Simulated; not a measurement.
Base system: PbS in the rock salt structure (space group Fm-3m, No. 225; a = 5.9747 Å).

The values are results of r2SCAN (PAW, without spin-orbit coupling), not measurements.

Before the change:

- Valley order: L along ⟨111⟩ 0.69 eV; a point along ⟨110⟩, about 0.6 Å⁻¹ from Γ 1.58 eV

The change: every lattice vector is shortened by 1.00 %, atoms relaxed at fixed cell.

What happens to the valley order?

The valley order (the lowest conduction-band minima on the path, energy above the VBM, named in the base's zone) stays the same, with L lowest, while the values go from L along ⟨111⟩ 0.69 eV; a point along ⟨110⟩, about 0.6 Å⁻¹ from Γ 1.58 eV to L along ⟨111⟩ 0.58 eV; a point along ⟨110⟩, about 0.7 Å⁻¹ from Γ 1.50 eV. Positions are read off the sampled points of the band path, so the small shift of the ⟨110⟩ valley is not resolved.

With Pb present, leaving out spin-orbit coupling can change the band edges. The levels and masses belong to the bands next to the band gap. The cells carry an imposed strain or load. Stability against distortions was not tested.
